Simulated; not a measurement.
# Li: response to strain

Take Li in the bcc (W type) structure (space group Im-3m, No. 229; a = 3.4352 Å; relaxed with 0.1 eV smearing) as the base. Axes: x, y, z lie along the cube axes.

Strains are applied to the cell and any free atomic positions relax; under biaxial strain the out-of-plane vector relaxes too.

The values are results of PBE, PAW, 420 eV (no spin-orbit coupling), not measurements.

Candidates:
(a) biaxial strain +1.50 %, plane normal [001], relaxed out of plane
(b) biaxial strain +1.00 %, plane normal [001], relaxed out of plane
(c) biaxial strain −1.50 %, plane normal [001], relaxed out of plane
(d) biaxial strain −2.50 %, plane normal [001], relaxed out of plane
(e) biaxial strain +0.50 %, plane normal [001], relaxed out of plane

Q: Order them by out-of-plane strain, lowest first.

A: (a) biaxial strain +1.50 %, plane normal [001], relaxed out of plane (-2.49 %), (b) biaxial strain +1.00 %, plane normal [001], relaxed out of plane (-1.70 %), (e) biaxial strain +0.50 %, plane normal [001], relaxed out of plane (-0.87 %), (c) biaxial strain −1.50 %, plane normal [001], relaxed out of plane (+2.94 %), (d) biaxial strain −2.50 %, plane normal [001], relaxed out of plane (+5.09 %)

No phonon test of stability was made.
